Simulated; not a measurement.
The parent structure is AlRu in the CsCl type structure (space group Pm-3m, No. 221; relaxed with 0.1 eV smearing).

```
CELL_PARAMETERS angstrom
      2.98315     0.00000     0.00000
      0.00000     2.98315     0.00000
      0.00000     0.00000     2.98315
ATOMIC_POSITIONS crystal
  Al 0.50000 0.50000 0.50000
  Ru 0.00000 0.00000 0.00000
```

Cartesian axes are those of the cell as printed.

Calculations: r2SCAN, PAW, 500 eV (no spin-orbit coupling).

For the base:

The shortest interatomic distance is 2.583 Å.

It is then changed as follows: the cell is compressed by 1.00 % along z with no lateral relaxation, atoms relaxed at fixed cell.

Q: Estimate the effect on the energy relative to the base.

A: The energy (electronic free energy at 0.1 eV Fermi-Dirac smearing) increases by 1.5 meV/atom.

Q: Predict the new stress.

A: The stress (xx, yy, zz, yz, xz, xy; compression positive) amounts to (1.6, 1.6, 3.6, 0.0, 0.0, 0.0) GPa.

The base is free of stress; the changed cell carries an imposed strain. Stability against distortions was not tested. All final runs are without spin polarisation.
